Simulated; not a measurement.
Band structure of CaCl2 (P1, 6 atoms in the cell).

```xyz
6
Lattice="6.3114 0.0000 0.0000 0.0000 6.4657 0.0000 0.0000 0.0000 4.1788" Properties=species:S:1:pos:R:3 pbc="T T T"
Ca     3.1339     3.2619     2.1465
Ca    -0.0131     0.0617    -0.0345
Cl     4.9236     1.0572     2.1647
Cl     1.3848     5.3116     2.0641
Cl     1.7861     2.0819     0.0082
Cl     4.5632     4.3897    -0.0808
```

Method: PBEsol, PAW files made with PBE (plane waves).

Settings: kpoints.mp_grid.grid = 3 3 5; hamiltonian.xc = pbesol; hamiltonian.pseudopotentials = {kind: paw} (the program's default PAW files); scf.occupations.method = fixed; kpoints.band_path.npoints = 8.

The starting cell comes from a database of computed structures (which also holds hypothetical and non-ambient phases and stackings), without a prior relaxation at this level. Its atoms were displaced at random from the sites of space group no. 58.

Task: Predict the gap along the standard path and the places of the band edges.

Result: The gap along the path is 5.28 eV, direct at Γ to within 0.01 eV.

Levels in eV from the top of the valence band on the path, bands 21 to 28:
```csv
point,21,22,23,24,25,26,27,28
Γ,-0.45,-0.21,-0.19,0.00,5.28,5.39,5.82,6.19
X,-0.92,-0.78,-0.58,-0.55,6.13,6.24,6.36,6.40
S,-0.78,-0.74,-0.40,-0.34,5.73,5.75,6.51,6.58
Y,-0.76,-0.73,-0.22,-0.19,5.69,5.76,6.43,6.52
Z,-0.88,-0.70,-0.40,-0.24,5.64,5.74,6.46,6.51
U,-0.59,-0.56,-0.52,-0.48,5.49,5.55,6.52,6.58
R,-0.49,-0.45,-0.32,-0.31,6.07,6.10,6.15,6.20
T,-0.67,-0.61,-0.58,-0.55,5.54,5.63,6.31,6.32
```

Keys are those of the program.
